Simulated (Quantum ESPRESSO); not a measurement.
Worked example: self-consistent single point of ZnGa2O4 (Fd-3m, 14 atoms in the cell) in Quantum ESPRESSO.

Level of theory: PBE+U, PseudoDojo standard norm-conserving (PBE) pseudopotentials (plane waves; Quantum ESPRESSO).

```
CELL_PARAMETERS angstrom
     -4.11294     0.00000     4.11294
      0.00000     4.11294     4.11294
     -4.11294     4.11294     0.00000
ATOMIC_POSITIONS crystal
  Zn 0.00000 0.00000 0.00000
  Zn 0.25000 0.25000 0.25000
  Ga 0.62500 0.12500 0.62500
  Ga 0.12500 0.62500 0.62500
  Ga 0.62500 0.62500 0.12500
  Ga 0.62500 0.62500 0.62500
  O  0.38700 0.83900 0.38700
  O  0.41100 0.86300 0.86300
  O  0.38700 0.38700 0.83900
  O  0.86300 0.41100 0.86300
  O  0.38700 0.38700 0.38700
  O  0.86300 0.86300 0.86300
  O  0.83900 0.38700 0.38700
  O  0.86300 0.86300 0.41100
```

Reference input (self-consistent single point, DFT, PBE, plane waves, PseudoDojo standard norm-conserving (PBE) pseudopotentials): ecutwfc = 85 Ry; occupations = smearing; smearing = gaussian; degauss = 0.0036749 Ry; potentials = {Zn: Zn.upf, Ga: Ga.upf, O: O.upf}; K_POINTS = automatic 3 3 3 0 0 0; conv_thr = 1e-09 Ry. This run's input differs from it in these lines:

```diff
@@ -42,2 +42,4 @@
 3 3 3  0 0 0
+HUBBARD {ortho-atomic}
+U Zn-3d 5
```

Output (repeated stretches shortened):

```
     Self-consistent Calculation

     iteration #  1     ecut=    85.00 Ry     beta= 0.70

     =================== HUBBARD OCCUPATIONS ===================
     ------------------------ ATOM    1 ------------------------
     Tr[ns(  1)] =   9.97531
     eigenvalues:
       0.997  0.997  0.997  0.999  0.999
     ------------------------ ATOM    2 ------------------------
     Tr[ns(  2)] =   9.97531
     eigenvalues:
       0.997  0.997  0.997  0.999  0.999

     Number of occupied Hubbard levels =   19.9506

     total energy              =   -1711.70104933 Ry
     estimated scf accuracy    <       2.95845193 Ry

     iteration #  2     ecut=    85.00 Ry     beta= 0.70

     total energy              =   -1712.55282877 Ry
     estimated scf accuracy    <       2.54957637 Ry

     iteration #  3     ecut=    85.00 Ry     beta= 0.70

     total energy              =   -1713.02930692 Ry
     estimated scf accuracy    <       0.01266944 Ry

   [... 5 blocks of this kind left out ...]

     iteration #  9     ecut=    85.00 Ry     beta= 0.70

     total energy              =   -1713.03484781 Ry
     estimated scf accuracy    <          1.9E-09 Ry

     iteration # 10     ecut=    85.00 Ry     beta= 0.70
     End of self-consistent calculation

     =================== HUBBARD OCCUPATIONS ===================
     ------------------------ ATOM    1 ------------------------
     Tr[ns(  1)] =   9.98014
     eigenvalues:
       0.997  0.997  0.997  0.999  0.999
     ------------------------ ATOM    2 ------------------------
     Tr[ns(  2)] =   9.98014
     eigenvalues:
       0.997  0.997  0.997  0.999  0.999

     Number of occupied Hubbard levels =   19.9603

     the Fermi energy is    10.7040 ev

!    total energy              =   -1713.03484781 Ry
     estimated scf accuracy    <          4.1E-11 Ry
     smearing contrib. (-TS)   =      -0.00000000 Ry
     internal energy E=F+TS    =   -1713.03484781 Ry

     Hubbard energy            =       0.00727962 Ry

     convergence has been achieved in  10 iterations

   [... lines left out ...]

     Total force =     0.059208     Total SCF correction =     0.000012

          total   stress  (Ry/bohr**3)                   (kbar)     P=      169.49
   0.00115217   0.00000000   0.00000000          169.49        0.00        0.00
   0.00000000   0.00115217  -0.00000000            0.00      169.49       -0.00
   0.00000000  -0.00000000   0.00115217            0.00       -0.00      169.49

   JOB DONE.
```

The run converged in 10 iterations. Against the reference run the pressure goes from 16.64 to 16.95 GPa, the largest force goes from 0.606 to 0.538 eV/Å and the gap on the mesh goes from 2.982 to 3.121 eV.

The starting cell has typed, rounded lattice constants, without a prior relaxation at this level. Its lattice was rescaled by a random factor within 2.5 % of one. Spin polarisation is off. The U value is a test value. With a pressure of about 17 GPa the cell is away from its equilibrium volume at this level.

Cost on one core of a shared machine: roughly 2 min.
